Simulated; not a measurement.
## Ag2O: strain along the normal

Ag2O (cuprite, Pn-3m, 17.378 Å³/atom at rest) under an equal strain ε in the (001) plane with the normal axis free, as in a coherent film. PBEsol in a plane-wave DFT program (PAW, default set), 420 eV, 7×7×7 Γ-centred mesh, Fermi-Dirac smearing 0.05 eV; ions are relaxed within the symmetry of each cell.

Here s stands for strain and y for normal strain.

```csv
strain (%),normal strain (%)
-3.00,?
-1.20,2.32
-0.60,1.16
0.00,0.00
0.60,-1.18
1.20,-2.35
```

Problem. Using a straight line, estimate the missing y at s = -3.00 from the other rows, showing the fit.

Solution. Means: s 0, y -0.010. About the means, the sum of products is -7.0080 and the sum of squares of s is 3.6000; the slope is their ratio. Least squares gives y = -0.010 - 1.9467·s. Residuals (row less fit): -0.006, 0.002, 0.010, -0.002, -0.004; standard error 0.007 (degrees of freedom: 3). The slope, -1.95 ± 0.00, is the elastic response of the normal axis, −2C12/C11 for this plane. At the withheld row, y = -0.010 - 1.9467 × (-3.0) = 5.830%. The calculation gives 5.80%, 0.030% below the prediction (0.4 % of the range of y in the table). The row lies outside the fitted rows, so this is an extrapolation. From the scatter of the fitted rows alone, a prediction at this place has a standard error of 0.014%, so the miss is 2.1 times that.

One order more, fitted to all 11 runs of the series, follows each within 0.01, so the miss is the next term of a smooth law. This level leaves no gap over 0.05 eV at strain -3.00, -1.20, -0.60, 0.00, 0.60, 1.20, where the mesh may be coarse. The primitive cell can neither tilt nor turn polar against its symmetry, as such crystals can under strain. Rows are the converged runs of the series near zero and its far end; series whose fitted rows scatter by over a few per cent of the range, as at a crossing or softening among them, aren't shown in this form. Most that stay on the fit to the last digits aren't either.
